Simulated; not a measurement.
Start of a relaxation of (Al,Ga,In)P alloy cell AlGaInP3 (zinc blende start), prepared with a machine-learned potential:

```yaml
crystal:
  lattice:
    - [0.00108, 8.44384, 8.44304]
    - [8.44274, 0.00017, 8.44394]
    - [8.44292, 8.44493, -0.00001]
  atoms:
    - { symbol: In, position: [0.99912, 0.99822, 0.99940] }
    - { symbol: In, position: [0.00342, 0.99929, 0.33279] }
    - { symbol: Ga, position: [0.00145, 0.00126, 0.67001] }
    - { symbol: Ga, position: [0.99726, 0.33606, 0.99967] }
    - { symbol: Ga, position: [0.00177, 0.34012, 0.33082] }
    - { symbol: Al, position: [0.99995, 0.33380, 0.66327] }
    - { symbol: Al, position: [0.99541, 0.66788, 0.00611] }
    - { symbol: Al, position: [0.99695, 0.66419, 0.33072] }
    - { symbol: In, position: [0.00010, 0.66428, 0.66797] }
    - { symbol: Al, position: [0.33799, 0.99198, 0.99828] }
    - { symbol: In, position: [0.33578, 0.99904, 0.33527] }
    - { symbol: Ga, position: [0.33324, 0.00096, 0.66525] }
    - { symbol: In, position: [0.33167, 0.33188, 0.00608] }
    - { symbol: Ga, position: [0.32900, 0.33537, 0.33458] }
    - { symbol: Al, position: [0.32821, 0.33214, 0.66648] }
    - { symbol: Al, position: [0.33485, 0.66720, 0.00072] }
    - { symbol: Al, position: [0.33594, 0.66424, 0.32720] }
    - { symbol: In, position: [0.33549, 0.67221, 0.66345] }
    - { symbol: Ga, position: [0.66923, 0.99488, 0.00482] }
    - { symbol: Al, position: [0.66434, 0.99421, 0.33151] }
    - { symbol: In, position: [0.66139, 0.99853, 0.67167] }
    - { symbol: Ga, position: [0.66583, 0.33435, 0.00025] }
    - { symbol: In, position: [0.66317, 0.33790, 0.33012] }
    - { symbol: In, position: [0.67230, 0.33409, 0.66801] }
    - { symbol: Ga, position: [0.66577, 0.66673, 0.00442] }
    - { symbol: Ga, position: [0.67317, 0.67139, 0.32766] }
    - { symbol: Al, position: [0.66511, 0.66781, 0.66364] }
    - { symbol: P, position: [0.09337, 0.09204, 0.07285] }
    - { symbol: P, position: [0.07511, 0.09481, 0.42606] }
    - { symbol: P, position: [0.08930, 0.08862, 0.73842] }
    - { symbol: P, position: [0.07023, 0.42181, 0.08729] }
    - { symbol: P, position: [0.08400, 0.41726, 0.41600] }
    - { symbol: P, position: [0.08346, 0.40443, 0.75502] }
    - { symbol: P, position: [0.08932, 0.73747, 0.08663] }
    - { symbol: P, position: [0.09128, 0.73909, 0.40675] }
    - { symbol: P, position: [0.07538, 0.75757, 0.76062] }
    - { symbol: P, position: [0.42632, 0.07181, 0.07546] }
    - { symbol: P, position: [0.41962, 0.09040, 0.42115] }
    - { symbol: P, position: [0.40190, 0.08702, 0.75395] }
    - { symbol: P, position: [0.42014, 0.42200, 0.08938] }
    - { symbol: P, position: [0.40258, 0.42024, 0.42036] }
    - { symbol: P, position: [0.41277, 0.41251, 0.74601] }
    - { symbol: P, position: [0.41977, 0.74758, 0.08187] }
    - { symbol: P, position: [0.43015, 0.73883, 0.40350] }
    - { symbol: P, position: [0.42085, 0.75589, 0.75497] }
    - { symbol: P, position: [0.73784, 0.08859, 0.08708] }
    - { symbol: P, position: [0.74420, 0.07791, 0.41204] }
    - { symbol: P, position: [0.75774, 0.07344, 0.76134] }
    - { symbol: P, position: [0.75292, 0.42271, 0.06945] }
    - { symbol: P, position: [0.75802, 0.42791, 0.40681] }
    - { symbol: P, position: [0.75511, 0.42299, 0.75500] }
    - { symbol: P, position: [0.75046, 0.74910, 0.08315] }
    - { symbol: P, position: [0.75059, 0.74913, 0.41710] }
    - { symbol: P, position: [0.73970, 0.73882, 0.76156] }
```

All values below come from PBE (plane waves to 420 eV, PAW). Scalar-relativistic, without spin–orbit coupling. Its k-point mesh 2×2×2 shifted by 0.5, 0.5, 0.5, Fermi–Dirac width 0.01 eV.

Held fixed: nothing of the cell; free forces relaxed under 0.03 eV/Å.

### Question
What does it relax into, and how much energy is released?

### Answer
The energy falls by 0.218 eV, and the end has space group P1.

```yaml
crystal:
  lattice:
    - [-0.00645, 8.47616, 8.47958]
    - [8.48085, -0.00406, 8.47719]
    - [8.48290, 8.47582, -0.00612]
  atoms:
    - { symbol: In, position: [0.99985, 0.99944, 0.99950] }
    - { symbol: In, position: [0.00230, 0.99959, 0.33200] }
    - { symbol: Ga, position: [0.00004, 0.00298, 0.66935] }
    - { symbol: Ga, position: [0.00045, 0.33527, 0.99797] }
    - { symbol: Ga, position: [0.99939, 0.33818, 0.33322] }
    - { symbol: Al, position: [0.00107, 0.33354, 0.66483] }
    - { symbol: Al, position: [0.99657, 0.66702, 0.00352] }
    - { symbol: Al, position: [0.00005, 0.66275, 0.33261] }
    - { symbol: In, position: [0.00089, 0.66349, 0.66769] }
    - { symbol: Al, position: [0.33592, 0.99767, 0.99751] }
    - { symbol: In, position: [0.33496, 0.99971, 0.33307] }
    - { symbol: Ga, position: [0.33336, 0.00227, 0.66622] }
    - { symbol: In, position: [0.33153, 0.33330, 0.00204] }
    - { symbol: Ga, position: [0.33126, 0.33561, 0.33540] }
    - { symbol: Al, position: [0.32776, 0.33093, 0.66704] }
    - { symbol: Al, position: [0.33578, 0.66635, 0.00186] }
    - { symbol: Al, position: [0.33552, 0.66391, 0.32860] }
    - { symbol: In, position: [0.33381, 0.66907, 0.66581] }
    - { symbol: Ga, position: [0.66938, 0.99578, 0.00219] }
    - { symbol: Al, position: [0.66370, 0.99787, 0.33352] }
    - { symbol: In, position: [0.66240, 0.99878, 0.67108] }
    - { symbol: Ga, position: [0.66656, 0.33552, 0.00061] }
    - { symbol: In, position: [0.66390, 0.33698, 0.33056] }
    - { symbol: In, position: [0.67007, 0.33391, 0.66731] }
    - { symbol: Ga, position: [0.66522, 0.66596, 0.00157] }
    - { symbol: Ga, position: [0.67114, 0.66887, 0.32846] }
    - { symbol: Al, position: [0.66595, 0.66698, 0.66693] }
    - { symbol: P, position: [0.09345, 0.09189, 0.07452] }
    - { symbol: P, position: [0.07412, 0.09300, 0.42559] }
    - { symbol: P, position: [0.08772, 0.08870, 0.73814] }
    - { symbol: P, position: [0.07044, 0.42192, 0.08711] }
    - { symbol: P, position: [0.08288, 0.41712, 0.41721] }
    - { symbol: P, position: [0.08635, 0.40372, 0.75393] }
    - { symbol: P, position: [0.08874, 0.73582, 0.08764] }
    - { symbol: P, position: [0.09264, 0.74026, 0.40682] }
    - { symbol: P, position: [0.07447, 0.75919, 0.75918] }
    - { symbol: P, position: [0.42637, 0.07390, 0.07332] }
    - { symbol: P, position: [0.42042, 0.08800, 0.42069] }
    - { symbol: P, position: [0.40298, 0.08782, 0.75464] }
    - { symbol: P, position: [0.42081, 0.42121, 0.08771] }
    - { symbol: P, position: [0.40286, 0.42075, 0.42233] }
    - { symbol: P, position: [0.41174, 0.41132, 0.74430] }
    - { symbol: P, position: [0.41675, 0.74995, 0.08301] }
    - { symbol: P, position: [0.42626, 0.73985, 0.40645] }
    - { symbol: P, position: [0.42092, 0.75442, 0.75485] }
    - { symbol: P, position: [0.73698, 0.08755, 0.08847] }
    - { symbol: P, position: [0.74506, 0.07823, 0.41243] }
    - { symbol: P, position: [0.75848, 0.07499, 0.75918] }
    - { symbol: P, position: [0.75506, 0.42034, 0.07141] }
    - { symbol: P, position: [0.75782, 0.42581, 0.40830] }
    - { symbol: P, position: [0.75473, 0.42187, 0.75436] }
    - { symbol: P, position: [0.75112, 0.74951, 0.08254] }
    - { symbol: P, position: [0.75023, 0.75001, 0.41692] }
    - { symbol: P, position: [0.74174, 0.74110, 0.75845] }
```
